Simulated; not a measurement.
Results of PBE-D3(BJ) (PAW) for zinc-blende LiBr (model structure).

Run with plane-wave cutoff 500 eV, 10×10×10 k mesh, gaussian smearing 0.02 eV, scalar-relativistic PAW data made under PBE.

Cell (relaxed at this level):

```xyz
2
Lattice="0.0000 2.8805 2.8805 2.8805 0.0000 2.8805 2.8805 2.8805 0.0000" Properties=species:S:1:pos:R:3 pbc="T T T"
Li     0.0000     0.0000     0.0000
Br     1.4402     1.4402     1.4402
```

Problem. What does this level give for the band gap?

Solution. 
- band gap: 5.11 eV (on the SCF k mesh)

Note: the relaxation could raise the start's symmetry but not lower it, so the cell can be a saddle point.

Spin–orbit coupling is not included.

Static lattice: no zero-point or thermal effects.

The result took roughly 11 core-seconds.

A model structure was made by putting elements into a prototype or built by hand; it is no filed structure, need not be a known phase, and can be a saddle point held by its symmetry.
